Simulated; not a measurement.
Registries of Zr-slab on hBN (the planes next to the gap being B/N below and Zr above; layers twisted against each other and strained to one cell of B7N7 and 16 Zr; relaxed in that fixed cell with its threefold symmetry kept and eight of the 16 Zr atoms free to move only along the normal, so that lower, less symmetric structures may exist); energies are over the lowest registry tried, which need not be among these:

A. antiparallel (twist 199.11°), shifted by (1/3,2/3), started at 2.1 Å
B. parallel (twist 40.89°), shifted by (1/3,2/3), started at 2.1 Å
C. parallel (twist 19.11°), no shift, started at 2.1 Å

Level of theory: PBE+D3(BJ) (plane waves to 420 eV, PAW). Scalar-relativistic, without spin–orbit coupling. A dipole correction is on.

Q: Order them by energy over the lowest registry, lowest first.

A: A (0.0 meV/Å²), B (3.6 meV/Å²), C (5.4 meV/Å²)
